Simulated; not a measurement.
Base system: NaF in the rock salt structure (space group Fm-3m, No. 225; a = 4.7012 Å). Axes: x, y, z lie along the cube axes.

Method: PBE, PAW, 420 eV (no spin-orbit coupling).

Perturbation: the cell is compressed by 2.00 % along z with no lateral relaxation, atoms relaxed at fixed cell.

Problem. Predict the stress tensor and what it implies for the stiffness.

Solution. Stress of the strained cell less that of the base (GPa, compression positive):
```
   0.46    0.00    0.00
   0.00    0.46    0.00
   0.00    0.00    2.06
```

Then −Δσ_ii/ε with ε = -0.0200 gives secant stiffness values (nonlinear terms included at this strain): C33 ≈ 103 GPa, C13 ≈ 23 GPa and C23 ≈ 23 GPa.

Stability against distortions was not tested.
